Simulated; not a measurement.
Si0.5Ge0.5 (zinc blende type, (001) cell of 16 atoms) strained to Si (held in plane at the lattice of Si; the alloy is one fixed pattern in a 16-atom cell, repeated, and so ordered), space group P-1.

The geometry comes from a PBE relaxation.

```
CELL_PARAMETERS angstrom
      7.73808     0.00000     0.00000
      0.00000     7.73808     0.00000
      0.00000     0.00000     5.69219
ATOMIC_POSITIONS crystal
  Si 0.00250 0.99486 0.99720
  Ge 0.99938 0.50526 0.00324
  Si 0.49747 0.99797 0.00290
  Si 0.50058 0.50217 0.00869
  Si 0.24942 0.99783 0.24131
  Si 0.25253 0.50203 0.24710
  Ge 0.75062 0.99474 0.24676
  Si 0.74750 0.50514 0.25280
  Ge 0.25076 0.24931 0.49088
  Ge 0.24743 0.75061 0.49685
  Ge 0.74925 0.25262 0.49695
  Si 0.75241 0.74762 0.50268
  Ge 0.00075 0.24738 0.75305
  Si 0.99759 0.75238 0.74732
  Ge 0.49924 0.25069 0.75912
  Ge 0.50257 0.74939 0.75315
```

Method: HSE06 (plane waves to 420 eV, PAW). Spin–orbit coupling is left out. Its k-point mesh 2×2×3, Fermi–Dirac width 0.01 eV. HSE06 ran on meshes of its own (2×2×3); its edges and gaps are taken over the mesh and over extra points off it, mostly where PBE has its edges.

### Question
List the levels next to the gap at (0.136, 0.136, 0.000) of this cell's own (folded) zone, from the top of the valence band (the table ends after a fixed count of bands, which can cut a degenerate set).

### Answer
| band | E − E_v (eV) |
|---|---|
| v4 | -1.312 |
| v3 | -0.734 |
| v2 | -0.633 |
| v1 | -0.368 |
| c1 | 0.810 |
| c2 | 1.274 |
| c3 | 1.509 |
| c4 | 1.601 |
